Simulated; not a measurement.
An input for SiC/AlN (001) superlattice on AlN, mixed-anion interfaces in a 2x1 pattern (AlN held in this type, which need not be the stable form):

Input:
```yaml
crystal:
  lattice:
    - [6.226933435, 0.0, 0.0]
    - [0.0, 3.113466668, 0.0]
    - [0.0, 0.0, 26.31639979]
  atoms:
    - { symbol: N, position: [0.25, 0.0, 1.0] }
    - { symbol: C, position: [0.75, 0.0, 0.0] }
    - { symbol: Si, position: [0.25, 0.5, 0.0415051] }
    - { symbol: Si, position: [0.75, 0.5, 0.0415051] }
    - { symbol: C, position: [0.0, 0.5, 0.0830101] }
    - { symbol: C, position: [0.5, 0.5, 0.0830101] }
    - { symbol: Si, position: [0.0, 0.0, 0.1245152] }
    - { symbol: Si, position: [0.5, 0.0, 0.1245152] }
    - { symbol: C, position: [0.25, 0.0, 0.1660202] }
    - { symbol: C, position: [0.75, 0.0, 0.1660202] }
    - { symbol: Si, position: [0.25, 0.5, 0.2075253] }
    - { symbol: Si, position: [0.75, 0.5, 0.2075253] }
    - { symbol: C, position: [0.0, 0.5, 0.2490303] }
    - { symbol: C, position: [0.5, 0.5, 0.2490303] }
    - { symbol: Si, position: [0.0, 0.0, 0.2905354] }
    - { symbol: Si, position: [0.5, 0.0, 0.2905354] }
    - { symbol: C, position: [0.25, 0.0, 0.3320405] }
    - { symbol: C, position: [0.75, 0.0, 0.3320405] }
    - { symbol: Si, position: [0.25, 0.5, 0.3735455] }
    - { symbol: Si, position: [0.75, 0.5, 0.3735455] }
    - { symbol: C, position: [0.0, 0.5, 0.4150506] }
    - { symbol: C, position: [0.5, 0.5, 0.4150506] }
    - { symbol: Si, position: [0.0, 0.0, 0.4565556] }
    - { symbol: Si, position: [0.5, 0.0, 0.4565556] }
    - { symbol: N, position: [0.25, 0.0, 0.4980607] }
    - { symbol: C, position: [0.75, 0.0, 0.4980607] }
    - { symbol: Al, position: [0.25, 0.5, 0.539889] }
    - { symbol: Al, position: [0.75, 0.5, 0.539889] }
    - { symbol: N, position: [0.0, 0.5, 0.5817172] }
    - { symbol: N, position: [0.5, 0.5, 0.5817172] }
    - { symbol: Al, position: [0.0, 0.0, 0.6235455] }
    - { symbol: Al, position: [0.5, 0.0, 0.6235455] }
    - { symbol: N, position: [0.25, 0.0, 0.6653738] }
    - { symbol: N, position: [0.75, 0.0, 0.6653738] }
    - { symbol: Al, position: [0.25, 0.5, 0.7072021] }
    - { symbol: Al, position: [0.75, 0.5, 0.7072021] }
    - { symbol: N, position: [0.0, 0.5, 0.7490303] }
    - { symbol: N, position: [0.5, 0.5, 0.7490303] }
    - { symbol: Al, position: [0.0, 0.0, 0.7908586] }
    - { symbol: Al, position: [0.5, 0.0, 0.7908586] }
    - { symbol: N, position: [0.25, 0.0, 0.8326869] }
    - { symbol: N, position: [0.75, 0.0, 0.8326869] }
    - { symbol: Al, position: [0.25, 0.5, 0.8745152] }
    - { symbol: Al, position: [0.75, 0.5, 0.8745152] }
    - { symbol: N, position: [0.0, 0.5, 0.9163434] }
    - { symbol: N, position: [0.5, 0.5, 0.9163434] }
    - { symbol: Al, position: [0.0, 0.0, 0.9581717] }
    - { symbol: Al, position: [0.5, 0.0, 0.9581717] }
basis:
  ecutwfc: 420
  ecutrho_ratio: 4
  xc_grid: 2
kpoints:
  mp_grid: { grid: [4, 8, 1] }
hamiltonian:
  xc: pbe
  dispersion: none
  pseudopotentials: { kind: paw }
scf:
  n_extra_bands: 16
  occupations: { method: fermi_dirac, width: 0.01 }
output:
  forces: true
  stress: true
  eigenstates:
    kpoints:
      - [0, 0, 0]
      - [0, 0, 0.5]
      - [0.5, 0.5, 0]
    e_range: [-4.0, 6.0]
    localisation: true
relax:
  f_tol: 0.025
  max_steps: 80
  cell: { fix: [a, b, angles], stress_tol: 0.1 }
```

Computed with PBE (plane waves to 420 eV, PAW). No spin–orbit coupling. Its k-point mesh 4×8×1, Fermi–Dirac width 0.01 eV.

Task: Write the closing report of this run, without the band table and long remarks, to eight decimals at most.

Result: 
```
SCF converged after 4 iterations
Free energy (F): -21734.807075 eV
Harris-Foulkes:  -21734.807075 eV  (|F-HF|=1.02e-10)
Internal energy: -21734.807075 eV  (E = F + TS)
E sigma→0 (E₀):  -21734.807075 eV
Fermi energy:    9.599582 eV
--- Per-component energies (eV) ---
  E_band       = 483.451677
  E_kinetic    = 3514.910393
  E_local      = -4006.996327  (includes V_loc(G=0)·N_el)
  E_nonlocal   = 1281.976503
  E_hartree    = 1338.296716
  E_xc         = -2479.184439
  E_vxc        = -2596.422214  (∫ρ·V_xc dr)
  E_paw        = -14484.004664  (= ΣΔE_a)
  E_vpaw       = -386.611347  (= ΣTr[D̂ρ^β])
  E_aug_tail   = 0.001318  (compensation charges beyond the density's cutoff)
  E_ewald      = -6899.806575
  E_smearing   = 0.000000  (= −TS)
  E_closure    = 0.000000  (closes the sum)
  Σ components = -21734.807075   (vs F -21734.807075, Δ=0.00e0)
--- Forces (eV/Å), atoms counted from 1 ---
  atom   1  N      0.00000000     0.00000000     0.00161674
  atom   2  C      0.00000000     0.00000000    -0.00110150
  atom   3  Si     0.00000000     0.00000000    -0.00120495
  atom   4  Si     0.00000000     0.00000000    -0.00002819
  atom   5  C      0.00061166     0.00000000    -0.00004638
  atom   6  C     -0.00061166     0.00000000    -0.00004638
  atom   7  Si     0.00003784     0.00000000    -0.00081231
  atom   8  Si    -0.00003784     0.00000000    -0.00081231
  atom   9  C      0.00000000     0.00000000     0.00015866
  atom  10  C      0.00000000     0.00000000     0.00218959
  atom  11  Si     0.00000000     0.00000000    -0.00047169
  atom  12  Si     0.00000000     0.00000000    -0.00046576
  atom  13  C     -0.00011827     0.00000000     0.00103172
  atom  14  C      0.00011827     0.00000000     0.00103172
  atom  15  Si    -0.00049492     0.00000000    -0.00122551
  atom  16  Si     0.00049492     0.00000000    -0.00122551
  atom  17  C      0.00000000     0.00000000     0.00127249
  atom  18  C      0.00000000     0.00000000     0.00056834
  atom  19  Si     0.00000000     0.00000000    -0.00246311
  atom  20  Si     0.00000000     0.00000000    -0.00226606
  atom  21  C     -0.00033494     0.00000000     0.00168389
  atom  22  C      0.00033494     0.00000000     0.00168389
  atom  23  Si    -0.00008807     0.00000000     0.00087402
  atom  24  Si     0.00008807     0.00000000     0.00087402
  atom  25  N      0.00000000     0.00000000    -0.00118535
  atom  26  C      0.00000000     0.00000000     0.00107108
  atom  27  Al     0.00000000     0.00000000    -0.00043240
  atom  28  Al     0.00000000     0.00000000    -0.00003537
  atom  29  N     -0.00055934     0.00000000     0.00007753
  atom  30  N      0.00055934     0.00000000     0.00007753
  atom  31  Al    -0.00149142     0.00000000    -0.00038757
  atom  32  Al     0.00149142     0.00000000    -0.00038757
  atom  33  N      0.00000000     0.00000000     0.00096721
  atom  34  N      0.00000000     0.00000000    -0.00078700
  atom  35  Al     0.00000000     0.00000000    -0.00018436
  atom  36  Al     0.00000000     0.00000000    -0.00078403
  atom  37  N      0.00027193     0.00000000     0.00028125
  atom  38  N     -0.00027193     0.00000000     0.00028125
  atom  39  Al    -0.00080811     0.00000000    -0.00008650
  atom  40  Al     0.00080811     0.00000000    -0.00008650
  atom  41  N      0.00000000     0.00000000    -0.00001507
  atom  42  N      0.00000000     0.00000000     0.00014127
  atom  43  Al     0.00000000     0.00000000     0.00067766
  atom  44  Al     0.00000000     0.00000000     0.00006908
  atom  45  N      0.00076751     0.00000000     0.00048234
  atom  46  N     -0.00076751     0.00000000     0.00048234
  atom  47  Al    -0.00255029     0.00000000    -0.00052274
  atom  48  Al     0.00255029     0.00000000    -0.00052274
  max |Σ_I F_I| component: 6.77e-6 eV/Å
--- Stress (GPa, compression-positive) ---
       -1.366753       0.000000       0.000000
        0.000000      -1.179332       0.000000
        0.000000       0.000000       0.002699
  P = ⅓ Tr σ = -0.8478 GPa (-8.478 kbar)
--- Relaxed structure (5 steps of the walk, 5 accepted, 1 SCFs on fresh bases) ---
  F+E_penalty+E_count = -21734.80707510 eV   max|allowed force component| = 2.550e-3 eV/Å   (the final SCF, on the basis selected at the relaxed cell)
  cell:  # Å, volume = 510.6420 Å³
    - [6.22693344, 0.0, 0.0]
    - [0.0, 3.11346667, 0.0]
    - [0.0, 0.0, 26.33892741]
  atoms:
    - { symbol: N, position: [0.25, 0.0, 1.00312315] }
    - { symbol: C, position: [0.75000000, 0.0, 0.00310891] }
    - { symbol: Si, position: [0.25, 0.5, 0.04298910] }
    - { symbol: Si, position: [0.75000000, 0.5, 0.04122228] }
    - { symbol: C, position: [0.00223514, 0.5, 0.08335923] }
    - { symbol: C, position: [0.49776486, 0.5, 0.08335923] }
    - { symbol: Si, position: [0.00182335, 0.0, 0.12479820] }
    - { symbol: Si, position: [0.49817665, 0.0, 0.12479820] }
    - { symbol: C, position: [0.25, 0.0, 0.16677248] }
    - { symbol: C, position: [0.75000000, 0.0, 0.16569383] }
    - { symbol: Si, position: [0.25, 0.5, 0.20797906] }
    - { symbol: Si, position: [0.75000000, 0.5, 0.20732199] }
    - { symbol: C, position: [-0.00117616, 0.5, 0.24906287] }
    - { symbol: C, position: [0.50117616, 0.5, 0.24906287] }
    - { symbol: Si, position: [-0.00076197, 0.0, 0.29047937] }
    - { symbol: Si, position: [0.50076197, 0.0, 0.29047937] }
    - { symbol: C, position: [0.25, 0.0, 0.33133781] }
    - { symbol: C, position: [0.75000000, 0.0, 0.33244699] }
    - { symbol: Si, position: [0.25, 0.5, 0.37266300] }
    - { symbol: Si, position: [0.75000000, 0.5, 0.37399553] }
    - { symbol: C, position: [0.00451223, 0.5, 0.41477710] }
    - { symbol: C, position: [0.49548777, 0.5, 0.41477710] }
    - { symbol: Si, position: [-0.00425000, 0.0, 0.45597757] }
    - { symbol: Si, position: [0.50425000, 0.0, 0.45597757] }
    - { symbol: N, position: [0.25, 0.0, 0.49481916] }
    - { symbol: C, position: [0.75000000, 0.0, 0.49547034] }
    - { symbol: Al, position: [0.25, 0.5, 0.53978436] }
    - { symbol: Al, position: [0.75000000, 0.5, 0.54004557] }
    - { symbol: N, position: [0.00411427, 0.5, 0.58183278] }
    - { symbol: N, position: [0.49588573, 0.5, 0.58183278] }
    - { symbol: Al, position: [0.00184939, 0.0, 0.62360767] }
    - { symbol: Al, position: [0.49815061, 0.0, 0.62360767] }
    - { symbol: N, position: [0.25, 0.0, 0.66593617] }
    - { symbol: N, position: [0.75000000, 0.0, 0.66485352] }
    - { symbol: Al, position: [0.25, 0.5, 0.70753418] }
    - { symbol: Al, position: [0.75000000, 0.5, 0.70685162] }
    - { symbol: N, position: [-0.00124106, 0.5, 0.74898305] }
    - { symbol: N, position: [0.50124106, 0.5, 0.74898305] }
    - { symbol: Al, position: [-0.00103810, 0.0, 0.79077476] }
    - { symbol: Al, position: [0.50103810, 0.0, 0.79077476] }
    - { symbol: N, position: [0.25, 0.0, 0.83194578] }
    - { symbol: N, position: [0.75000000, 0.0, 0.83318885] }
    - { symbol: Al, position: [0.25, 0.5, 0.87359266] }
    - { symbol: Al, position: [0.75000000, 0.5, 0.87512345] }
    - { symbol: N, position: [0.00476364, 0.5, 0.91614675] }
    - { symbol: N, position: [0.49523636, 0.5, 0.91614675] }
    - { symbol: Al, position: [-0.00308943, 0.0, 0.95802895] }
    - { symbol: Al, position: [0.50308943, 0.0, 0.95802895] }
```

Cost: roughly 4 core-minutes.
